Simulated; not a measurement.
## Worked sum: formation energy of the neutral Au_Si in Si (diamond, Fd-3m)

Consider the formation energy of the neutral Au_Si in Si (diamond, Fd-3m). Reaction: 215 Si (diamond) + Au (fcc) → cell A.

A: a supercell of 216 sites of Si (diamond, Fd-3m) with Au on a Si site (4 Si at 2.43 Å); an odd number of electrons; spin state with PBE: net moment 3.0 μB a cell.

Method: PAW, neutral cells at 0 K with nuclei at rest, on structures from PBE. The program runs with its default PAW set. Other levels take these structures. The lattices are those relaxed with PBE, so at other levels the solids can be strained, which adds to the spread. Larger cells are relaxed from a start prepared with the learned potential CHGNet till forces fall under 0.03 eV/Å, which some starts already meet. A dispersion term (D3(BJ), or D4 for r2SCAN) was computed beside these levels and is taken off wherever the name lacks it. The PAW files were made for PBE and serve at the other functionals too. Space groups of crystals are read within 0.01 Å. The runs are scalar-relativistic, without spin-orbit coupling. No search over spin orders was made beyond those shown. Mesh and cell size may move defect energies by 0.1 eV or more. Cell A has symmetry P-43m within 0.02 Å and got no random move, so less symmetric positions, which may lie lower, weren't tried. Its net moment of 3.0 μB is the high-spin state of this symmetric site. Neutral Au_Si is known to distort into a low-spin state with one unpaired electron, so the formation energies below are those of the symmetric high-spin state and likely not of the ground state.

Total energies of the cells in eV, at zero smearing width. They compare only within one column; the weights balance every element.

```csv
cell,atoms,weight,r2SCAN,r2SCAN+D4
A: Si:Au_Si,216,+1,-150558.18683,-150583.52101
Si (diamond),216,−215/216,-138035.24749,-138060.51644
Au (fcc),1,−1,-13163.50405,-13163.72330
```

r2SCAN: (-150558.18683) − 215/216 × (-138035.24749) − (-13163.50405) = 1.513 eV.

r2SCAN+D4: (-150583.52101) − 215/216 × (-138060.51644) − (-13163.72330) = 1.550 eV.

What follows from the r2SCAN value: With the reservoirs of the reaction as written, and without entropy terms or charged states, the share of sites that hold the defect in equilibrium is exp(−1.51 eV/k_BT) = 2.5×10^-8 at 1000 K.
